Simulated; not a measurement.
Starting structure for OH on the 1x1 (10-10) surface of wurtzite ZnO (cut with top plane O + Zn), one in a 1x1 cell, started at the site 'bridge Zn-Zn (span 3.3 Å)'.

Host crystal: wurtzite ZnO, with a band gap (PBE, scalar-relativistic without spin-orbit coupling).

```xyz
18
Lattice="3.2795 0.0000 0.0000 0.0000 5.2938 0.0000 0.0000 0.0000 28.5000" Properties=species:S:1:pos:R:3 pbc="T T T"
O      1.6397     1.9980     9.5337
Zn     1.6397     5.4592     9.8703
O      0.0000     4.6170    10.4747
Zn     0.0000     2.6193    10.3425
O      0.0000     1.9680    12.3364
Zn     0.0000     5.2726    12.4339
O      1.6397     4.6064    13.3227
Zn     1.6397     2.5965    13.2567
O      1.6397     1.9595    15.1773
Zn     1.6397     5.2434    15.2433
O      0.0000     4.6149    16.1636
Zn     0.0000     2.6257    16.0661
O      0.0000     1.9701    18.0253
Zn     0.0000     5.2662    18.1575
O      1.6397     4.6449    18.9663
Zn     1.6397     2.8123    18.6297
O      0.0000     2.8123    19.6063
H      0.5500     2.8123    20.4063
```

Method: PBE (plane waves to 420 eV, PAW).

Slab: 18 atoms, 9.4 Å thick at the start under the adsorbate (thin: gaps and levels are the slab's own); k 6x4x1, smearing 0.01 eV, dipole-corrected; 8 atoms held, the rest relaxed; no symmetry held; spin-polarised, no spin-orbit, no U, no dispersion correction. Held atoms (counted from 1): 1, 2, 3, 4, 5, 6, 7, 8.

Q: Which atoms move most when this structure relaxes, how far, and what energy is gained?

A: the energy falls by 3.06 eV. The run ends with a moment of 0.6 μB a cell, a value that depends on the mesh. At the end it is bonded to 2 Zn. In PBE it is, or lies within 0.03 eV of, the lowest of the starts that converged. Moves over a fifth of the largest (Å, atoms counted from 1):

| atom | Δx | Δy | Δz |
|---|---|---|---|
| H18 | -0.33 | 0.36 | 0.80 |
| O17 | 0.19 | -0.27 | 0.86 |
| Zn16 | 0.13 | -0.19 | 0.62 |
| O15 | 0.04 | -0.11 | -0.25 |

Path of the relaxation:

```csv
step,E − E_final (eV)
1,3.064
3,0.834
4,0.426
6,0.054
7,0.009
9,0.001
10,0.001
12,0.000
```
